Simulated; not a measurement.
Take Lu in the hcp (Mg type) structure (space group P6_3/mmc, No. 194; a = 3.5061 Å, c = 5.4821 Å; relaxed with 0.1 eV smearing) as the base.

Method: Kohn–Sham DFT with the PBE functional, run with PAW and 420 eV plane waves, scalar-relativistic without spin-orbit coupling, earlier PAW set.

Base values:

- Pressure = 0.0 GPa
- Band gap = zero

Modification: an isotropic linear strain of −1.80 %, atoms relaxed at fixed cell.

Predict the new pressure, energy relative to the base and band gap.

The pressure (mean of the normal stresses, compression positive) goes from zero to 2.7 GPa; the energy rises by 13 meV/atom; the band gap is still zero.

Stability against distortions was not tested.
